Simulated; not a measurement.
A computed series for PbSe: response to strain

The parent structure is PbSe in the rock salt structure (space group Fm-3m, No. 225; a = 6.1016 Å). Axes: x, y, z lie along the cube axes.

Strains are applied to the cell and any free atomic positions relax; under biaxial strain the out-of-plane vector relaxes too.

The values are results of DFT with PBEsol, PAW potentials and a 420 eV plane-wave cutoff, no spin-orbit coupling, not measurements.

Notes on the quantities. energy relative to the base: free energy F; pressure: mean of the normal stresses, compression positive.

```json
[
 {"variant": "base", "energy relative to the base": "0 meV/atom", "band gap": "0.17 eV", "pressure": "0.0 GPa"},
 {"variant": "biaxial strain −2.50 %, plane normal [111], relaxed out of plane", "energy relative to the base": "+8.4 meV/atom", "band gap": "zero", "pressure": "1.3 GPa"},
 {"variant": "biaxial strain −2.08 %, plane normal [111], relaxed out of plane", "energy relative to the base": "+5.8 meV/atom", "band gap": "zero", "pressure": "1.1 GPa"},
 {"variant": "biaxial strain −1.67 %, plane normal [111], relaxed out of plane", "energy relative to the base": "+3.7 meV/atom", "band gap": "zero", "pressure": "0.8 GPa"},
 {"variant": "biaxial strain −1.25 %, plane normal [111], relaxed out of plane", "energy relative to the base": "+2.1 meV/atom", "band gap": "zero", "pressure": "0.6 GPa"},
 {"variant": "biaxial strain −0.42 %, plane normal [111], relaxed out of plane", "energy relative to the base": "+0.2 meV/atom", "band gap": "0.10 eV", "pressure": "0.21 GPa"},
 {"variant": "biaxial strain +0.42 %, plane normal [111], relaxed out of plane", "energy relative to the base": "+0.2 meV/atom", "band gap": "0.13 eV", "pressure": "-0.20 GPa"},
 {"variant": "biaxial strain +1.67 %, plane normal [111], relaxed out of plane", "energy relative to the base": "+3.5 meV/atom", "band gap": "zero", "pressure": "-0.8 GPa"},
 {"variant": "biaxial strain +2.08 %, plane normal [111], relaxed out of plane", "energy relative to the base": "+5.4 meV/atom", "band gap": "zero", "pressure": "-1.0 GPa"},
 {"variant": "biaxial strain +2.50 %, plane normal [111], relaxed out of plane", "energy relative to the base": "+7.8 meV/atom", "band gap": "zero", "pressure": "-1.1 GPa"}
]
```

A case with no gap was solved on a k-mesh chosen for an insulator, which is coarse for it. Spin-orbit coupling, missing from the scalar runs, can matter with Pb. Whether these cells are dynamically stable was not tested. All final runs are without spin polarisation. The zero or small gap of PbSe can change with the level of theory.
